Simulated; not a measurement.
Consider the surface energy of the MgO(100) slab, the mean of its two faces. Reaction: 7 MgO (rock salt) → cell A.

Cell A: a slab of MgO (rock salt, Fm-3m) cut along (100), 14 atoms, square cell of 3.01 Å (9.0 Å²), symmetry P4/mmm, 12.8 Å thick under 16 Å of vacuum, in-plane vectors held at the crystal's; planes from bottom to top: MgO × 7; all atoms within 0.5 Å of the crystal's sites, so no reconstruction; spin state with PBE: run without spin, k-point mesh 10×10×1.
```xyz
14
Lattice="3.0077 0.0000 0.0000 0.0000 3.0077 0.0000 0.0000 0.0000 28.7607" Properties=species:S:1:pos:R:3 pbc="T T T"
Mg     0.0000     0.0000     8.0237
O      1.5039     1.5039     7.9746
Mg     1.5039     1.5039    10.1219
O      0.0000     0.0000    10.1302
Mg     0.0000     0.0000    12.2542
O      1.5039     1.5039    12.2529
Mg     1.5039     1.5039    14.3804
O      0.0000     0.0000    14.3804
Mg     0.0000     0.0000    16.5066
O      1.5039     1.5039    16.5078
Mg     1.5039     1.5039    18.6388
O      0.0000     0.0000    18.6305
Mg     0.0000     0.0000    20.7371
O      1.5039     1.5039    20.7861
```

Reference: MgO (rock salt, Fm-3m), 2 atoms in the cell, a perfect crystal on lattice vectors that match the other cells', k-point mesh 10×10×14 on the run's own vectors.

All numbers come from an electronic-structure code, plane waves with PAW, the program's default PAW set, cutoff 420 eV. The structures are at rest with PBE, within the held lattices; other levels are single points on them. HSE06 runs on coarser k-point meshes, mended by the PBE difference between the two meshes. Neutral cells; Fermi-Dirac smearing of at most 0.05 eV in the solids, energies taken to zero width. The lattices are those relaxed with PBE, so at other levels the solids can be strained, which adds to the spread. A dispersion term (D3(BJ), or D4 for r2SCAN) was computed beside these levels and is taken off wherever the name lacks it. Nuclei at rest; no vibrational terms. Cells are local rest points, mostly with their start's symmetry. No correction for cell size.

### Question
Give the value at the level PBE.

### Answer
0.88 J/m², for 7 MgO (rock salt) → cell A.

### Question
What do the other levels give, and how wide is the spread?

### Answer
| Functional | value (J/m²) | less PBE |
|---|---|---|
| HSE06 | 1.04 | 0.16 |

The levels span 0.16 J/m², from PBE (0.88) to HSE06 (1.04).
